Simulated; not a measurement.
## Response to strain in SnTe

The parent structure is SnTe in the rock salt structure (space group Fm-3m, No. 225).

```xyz
2
Lattice="0.0000 3.1848 3.1848 3.1848 0.0000 3.1848 3.1848 3.1848 0.0000" Properties=species:S:1:pos:R:3 pbc="T T T"
Sn     0.0000     0.0000     0.0000
Te     3.1848     3.1848     3.1848
```

Cartesian axes are those of the cell as printed.

Strains are applied to the cell, and under biaxial strain the out-of-plane vector relaxes. Symmetry keeps the atoms on their centrosymmetric sites, so a polar (ferroelectric) off-centring, to which SnTe is prone, could not appear.

All numbers come from an electronic-structure code, r2SCAN, PAW, cutoff 500 eV, spin-orbit coupling left out.

Candidates:
(a) biaxial strain −0.50 %, plane normal [001], relaxed out of plane
(b) biaxial strain −1.50 %, plane normal [001], relaxed out of plane
(c) biaxial strain −2.00 %, plane normal [001], relaxed out of plane
(d) biaxial strain −2.50 %, plane normal [001], relaxed out of plane

Notes on the quantities. energy relative to the base: free energy F.

Q: Order them by energy relative to the base, lowest first, and estimate each energy in meV/atom.

A: (a) biaxial strain −0.50 %, plane normal [001], relaxed out of plane (+0.7 meV/atom), (b) biaxial strain −1.50 %, plane normal [001], relaxed out of plane (+6.2 meV/atom), (c) biaxial strain −2.00 %, plane normal [001], relaxed out of plane (+11 meV/atom), (d) biaxial strain −2.50 %, plane normal [001], relaxed out of plane (+18 meV/atom)

No phonon test of stability was made. The final runs are not spin-polarised.
